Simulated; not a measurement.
WTe2 on WTe2 on WTe2 on WTe2 (WTe2 trigonal-prismatic (1H), a metastable form; facing Te atop Te, which symmetry holds and which is mostly a maximum against sliding), space group P-6m2.

```
CELL_PARAMETERS angstrom
      3.51016     0.00000     0.00000
     -1.75508     3.03989     0.00000
      0.00000     0.00000    41.78000
ATOMIC_POSITIONS crystal
  Te 0.66667 0.33333 0.18250
  W  0.33333 0.66667 0.22614
  Te 0.66667 0.33333 0.26978
  Te 0.66667 0.33333 0.36499
  W  0.33333 0.66667 0.40861
  Te 0.66667 0.33333 0.45223
  Te 0.66667 0.33333 0.54777
  W  0.33333 0.66667 0.59139
  Te 0.66667 0.33333 0.63501
  Te 0.66667 0.33333 0.73023
  W  0.33333 0.66667 0.77387
  Te 0.66667 0.33333 0.81750
```

Calculation: PBE+D3(BJ) (plane waves to 420 eV, PAW). Scalar-relativistic, without spin–orbit coupling; with elements this heavy it can move edges by tenths of an eV. Its k-point mesh 9×9×1, Fermi–Dirac width 0.01 eV. A dipole correction is on.

**Question.** List the levels next to the gap at Γ (each layer is a 1×1 cell, so no bands are folded), from the top of the valence band (the table ends after a fixed count of bands, which can cut a degenerate set).

**Answer.** 
| band | E − E_v (eV) |
|---|---|
| v4 | -0.883 |
| v3 | -0.630 |
| v2 | -0.410 |
| v1 | -0.291 |
| c1 | 3.072 |
| c2 | 3.072 |
| c3 | 3.101 |
| c4 | 3.101 |
